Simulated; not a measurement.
**The (21-33) surface of hcp Mg in its 1x1 cell, outermost plane spacing 0.15 Å in the ideal cut**

Computed with PBE (plane waves to 420 eV, PAW).

Set-up: 24 atoms, 10.0 Å thick at the start (thin: gaps and levels are the slab's own); mesh 6x5x1; 0.1 eV smearing; dipole correction on; all atoms relaxed; start symmetry kept, larger cells not searched; no spin, no spin-orbit, no U.

| Quantity | Result |
|---|---|
| surface energy (mean of both faces) | 0.71 J/m² |
| surface energy before relaxation | 0.73 J/m² |
| work function of the top face | 3.64 eV |
| energy released by relaxation | 0.089 eV |
| cost | about 14 core-minutes (a rough figure) |
